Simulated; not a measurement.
Si (diamond structure), cut as (100) film, 3 layers, dihydride; geometry relaxed with PBE. The relaxation kept the symmetry of its start, so a lower minimum of less symmetry isn't excluded. The in-plane lattice is held at the bulk value. With PBE the gap on the k-mesh of the run is 2.62 eV. k-points: Γ-centred 7×7×1 mesh; occupations: Fermi-Dirac, 0.020 eV; spin polarisation not allowed. Spin-orbit coupling is left out.

**Question.** What gap does the program with HSE06 give on the same geometry and mesh?

**Answer.** 3.38 eV, wider by 0.76 eV.
